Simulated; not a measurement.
**Bi2Se3: stacking variants**

The reference is Bi2Se3 in the Bi2Te3 type structure (space group R-3m, No. 166; a = 4.144 Å, c = 28.445 Å (hexagonal axes)).

Each stacking is fully relaxed; a/√3 is a third of the long diagonal of a hexagonal layer's cell, and shifts in brackets are in units of the in-plane vectors.

Levels (PAW, earlier PAW set): PBE-D3(BJ) (420 eV, no spin-orbit coupling); r2SCAN+rVV10 (500 eV, scalar-relativistic without spin-orbit coupling).

The base cell above is that of PBE-D3(BJ); each level relaxes its own structures. The reference has a gap of 0.16 eV with PBE-D3(BJ) and 0.60 eV with r2SCAN+rVV10. The R-3m case in the table is a different, hypothetical stacking: its layers are shifted the other way, so that the outer Se atoms of neighbouring layers sit on top of each other.

| case | band gap, PBE-D3(BJ) | band gap, r2SCAN+rVV10 |
|---|---|---|
| one layer a cell, next layer not shifted, start P-3m1 | 0.35 eV | 0.74 eV |
| one layer a cell, next layer shifted by a/√3 one way, start R-3m | 0.61 eV | ___ |
| two layers a cell, second shifted by a/√3 one way, start P-3m1 | 0.41 eV | 0.77 eV |
| two layers a cell, second turned by 180° and not shifted, start P6_3/mmc | 0.59 eV | 0.92 eV |
| two layers a cell, second turned by 180° and shifted by a/√3 one way, start P6_3mc | 0.28 eV | ___ |

Problem. Complete the table.

Solution. 
- one layer a cell, next layer shifted by a/√3 one way, start R-3m, band gap, r2SCAN+rVV10: 0.93 eV
- two layers a cell, second turned by 180° and shifted by a/√3 one way, start P6_3mc, band gap, r2SCAN+rVV10: 0.67 eV

PBE-D3(BJ) lies below r2SCAN+rVV10 in every row, by roughly 0.3 eV to 0.4 eV. They put the cases in the same order.

With Bi present, leaving out spin-orbit coupling can change the band edges. No phonon test of stability was made. The zero or small gap of Bi2Se3 can change with the level of theory.
